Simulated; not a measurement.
This concerns the formation energy of Al2O (anti-fluorite, Fm-3m) from the elements. Reaction: 2 Al (fcc) + 1/2 O2 (gas) → Al2O (anti-fluorite). A negative value means that the right-hand side lies lower. The value is per atom of the solid.

Al2O (anti-fluorite, Fm-3m), 3 atoms in the cell; this is a structure built by hand that this text hasn't matched to a measured one; metallic (partly filled levels) with PBE, k-point mesh 10×10×10 on the run's own vectors.
```xyz
3
Lattice="0.0000 2.8488 2.8488 2.8488 0.0000 2.8488 2.8488 2.8488 0.0000" Properties=species:S:1:pos:R:3 pbc="T T T"
Al     1.4244     1.4244     1.4244
Al     4.2732     4.2732     4.2732
O      0.0000     0.0000     0.0000
```

Al (fcc, Fm-3m), 1 atom in the cell, k-point mesh 26×26×26 on the run's own vectors. Conventional cell: a = b = c = 4.0410 Å, α = β = γ = 90.00°.

An isolated O2 molecule (triplet) in a box of 11 × 11 × 13 Å.

Plane-wave PAW calculations with the program, its PAW set soft_1, cutoff 420 eV, 500 eV for r2SCAN. The structures are at rest with PBE; other levels are single points on them. Neutral cells; Fermi-Dirac smearing of at most 0.10 eV in the solids, energies taken to zero width. The lattices are those relaxed with PBE, so at other levels the solids can be strained, which adds to the spread. A dispersion term (D3(BJ), or D4 for r2SCAN) was computed beside these levels and is taken off wherever the name lacks it. Space groups of crystals are read within 0.01 Å. No zero-point or thermal terms.

Estimate the value that r2SCAN returns for this input.

0.29 eV/atom, for 2 Al (fcc) + 1/2 O2 (gas) → Al2O (anti-fluorite).

List the value at the remaining levels and say how far they part.


```csv
Functional,value (eV/atom),less r2SCAN
PBE,0.11,-0.18
```

The levels shown span 0.18 eV/atom, from PBE (0.11) to r2SCAN (0.29).
